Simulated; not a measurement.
Unnamed-code run on BaSnO3 (Pm-3m, 5 atoms in the cell): self-consistent single point.

Level of theory: PBEsol, PAW files made with PBE (plane waves; the unnamed code).

```xyz
5
Lattice="4.1422 0.0000 0.0000 0.0000 4.1422 0.0000 0.0000 0.0000 4.1422" Properties=species:S:1:pos:R:3 pbc="T T T"
Ba     2.0711     2.0711     2.0711
Sn     0.0000     0.0000     0.0000
O      0.0000     2.0711     0.0000
O      2.0711     0.0000     0.0000
O      0.0000     0.0000     2.0711
```

Reference input (self-consistent single point, DFT, PBE, plane waves, PAW files): kpoints.mp_grid.grid = 4 4 4; hamiltonian.xc = pbe; hamiltonian.pseudopotentials = {kind: paw} (the program's default PAW files); scf.occupations.method = fermi_dirac; scf.occupations.width = 0.05 eV. This run's input differs from it in these lines:

Unnamed-code input:
```diff
@@ -14,3 +14,3 @@
 hamiltonian:
-  xc: pbe
+  xc: pbesol
   pseudopotentials: { paw: { folder: ./paw }, kind: paw }
```

Log, with long lists cut:

```
SCF iter   1: F=—  HF=-13499.960877 eV  |F-HF|=—  |Δ(HF+E_count)|=         —  Δρ=5.79e-2  dr2=2.92e0  ethr=3.10e-3  ⟨swp⟩=10.2  Hψ=1630  notcnv=0
all-band conjugate gradients solve this SCF's bands
preconditioner: auto → Resta (q_TF=auto, 2.499 Å⁻¹)
SCF iter   2: F=—  HF=-13499.268205 eV  |F-HF|=—  |Δ(HF+E_count)|=   6.93e-1  Δρ=2.86e-2  dr2=8.88e-1  ethr=3.10e-3  ⟨swp⟩=3.2  Hψ=525  notcnv=0  defer=9
   [... lines left out ...]
SCF iter   5: F=—  HF=-13498.953727 eV  |F-HF|=—  |Δ(HF+E_count)|=   2.14e-4  Δρ=3.65e-4  dr2=5.75e-5  ethr=8.84e-6  ⟨swp⟩=2.2  Hψ=396  notcnv=0  defer=9
SCF iter   6: F=—  HF=-13498.953759 eV  |F-HF|=—  |Δ(HF+E_count)|=   3.22e-5  Δρ=8.06e-5  dr2=2.43e-6  ethr=1.37e-7  ⟨swp⟩=2.0  Hψ=441  notcnv=0  defer=9
SCF iter   7: F=—  HF=-13498.953761 eV  |F-HF|=—  |Δ(HF+E_count)|=   1.44e-6  Δρ=1.40e-5  dr2=1.19e-7  ethr=5.78e-9  ⟨swp⟩=2.0  Hψ=443  notcnv=0  defer=9
SCF iter   8: F=-13498.953761 eV  HF=-13498.953761 eV  |F-HF|=5.60e-10  |Δ(HF+E_count)|=   5.09e-8  Δρ=2.19e-6  dr2=3.49e-9  ethr=2.38e-10  ⟨swp⟩=13.1  Hψ=1476  notcnv=0
SCF 1 converged in 8 iterations: F = -13498.953761 eV  dr2 = 3.49e-9
Free energy (F): -13498.953761 eV
Internal energy: -13498.953679 eV  (E = F + TS)
E sigma→0 (E₀):  -13498.953720 eV
Entropy (-TS):   -0.000082 eV (-0.016 meV/atom)
Fermi energy:    10.258558 eV
--- Forces (eV/Å), atoms counted from 1 ---
  atom   1  Ba     0.00000000     0.00000000     0.00000000
   [... zero for the other atoms too ...]
--- Stress (GPa, compression-positive) ---
       -2.245226      -0.000000       0.000000
        0.000000      -2.245226       0.000000
        0.000000       0.000000      -2.245226
  P = ⅓ Tr σ = -2.2452 GPa (-22.452 kbar)
  The stress holds the Pulay correction. Without it, at fixed plane waves, as pw.x and ABINIT print it: P = -2.5870 GPa
```

The run converged in 8 iterations. Against the reference run the pressure goes from 3.42 to -2.25 GPa and the gap on the mesh goes from 0.772 to 0.675 eV.

The starting cell comes from a database of computed structures (which also holds hypothetical and non-ambient phases and stackings), without a prior relaxation at this level. Its lattice was rescaled by a random factor within 2.5 % of one. The unnamed code's pressure includes its estimate of the finite-basis (Pulay) stress.
